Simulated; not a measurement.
## Cohesive energy of L1₀ (CuAu-type) CoPt at several levels of theory

No measured value is used here.

| level (code) | value (eV/atom) | cell (Å³/atom) |
|---|---|---|
| LDA | ___ | 12.59 |
| PBE | 5.37 | 13.52 |
| PBE-D4 | 5.94 | 13.16 |
| PBEsol-D3(BJ) | 6.77 | 12.59 |
| r²SCAN | 5.34 | 13.36 |
| HSE06 | 4.54 | 14.24 |

Task: What belongs in the gap?

Result: 
- LDA, value (eV/atom): 6.94

Free atoms are spin-polarised, in the lowest state found; at levels without +SOC their spin–orbit coupling is left out. Spin-polarised runs: LDA (parallel moments), PBE (parallel moments), PBE-D4 (parallel moments), PBEsol-D3(BJ) (parallel moments), r²SCAN (parallel moments), HSE06 (parallel moments). Density-functional levels without +SOC have no spin–orbit coupling, which shifts binding energies of heavy elements. PBE, PBE-D4, PBEsol-D3(BJ), HSE06: the free atom's electronic state is in doubt. Each level is taken at its own relaxed cell. Cutoffs and k meshes differ between the levels. The program's density-functional and Hartree–Fock values are scalar-relativistic unless marked +SOC, with PAW data made under PBE.
